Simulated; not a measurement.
YN: response to strain

The parent structure is YN in the rock salt structure (space group Fm-3m, No. 225; a = 4.906 Å). Axes: x, y, z lie along the cube axes.

Strains are applied to the cell and any free atomic positions relax; under biaxial strain the out-of-plane vector relaxes too.

Computed with PBE, no spin-orbit coupling.

Candidates:
(a) biaxial strain −2.00 %, plane normal [001], relaxed out of plane
(b) biaxial strain −2.50 %, plane normal [001], relaxed out of plane
(c) biaxial strain +0.50 %, plane normal [001], relaxed out of plane
(d) biaxial strain +1.50 %, plane normal [001], relaxed out of plane

Problem. Order them by out-of-plane strain, lowest first.

Solution. (d) biaxial strain +1.50 %, plane normal [001], relaxed out of plane (-0.76 %), (c) biaxial strain +0.50 %, plane normal [001], relaxed out of plane (-0.26 %), (a) biaxial strain −2.00 %, plane normal [001], relaxed out of plane (+1.09 %), (b) biaxial strain −2.50 %, plane normal [001], relaxed out of plane (+1.38 %)

No phonon test of stability was made.
